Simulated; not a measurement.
Model: C(100) 2x1 dimer surface, 2 rows of 3 dimers, 6 layers, bottom layer H-capped and fixed, every top atom capped by H; cell 10.1 x 7.5 Å; about 4 Å thick over the host's atoms, 24 atoms held. The numbers are results of PBE-D3(BJ) (plane waves to 420 eV, PAW), not measurements. Sampling: 1x2x1 k points. The slab states were run without spin polarisation. Results hold for this slab, coverage and mesh. No zero-point or entropy terms are included. Each state was relaxed from one prepared geometry.

One SiH4 a cell is brought to C(100)-2x1:H. Relaxed result near the molecule:

```
atom    x (Å)  y (Å)   z (Å)
------  -----  -----  ------
H(30)   3.135  3.145   7.371
H(46)   3.135  5.658   7.372
H(63)   5.668  8.173   7.371
H(78)   8.163  3.144   7.372
H(79)   5.668  3.143   7.370
H(94)   8.162  5.659   7.371
H(95)   5.660  5.662   7.363
Si(a0)  5.983  5.128  10.142
H(a1)   7.002  4.214   9.549
H(a2)   5.976  4.977  11.627
H(a3)   6.314  6.538   9.785
H(a4)   4.632  4.787   9.604
```

Q: What is the adsorption energy against the free SiH4 and the slab before, and how much of it is dispersion?

A: -0.19 eV (negative: bound); the D3 term gives -0.20 eV of it. Its closest contacts to the rest of the cell: H(a4)...H(95) 2.62 Å, H(a3)...H(95) 2.66 Å, H(a1)...H(78) 2.69 Å.
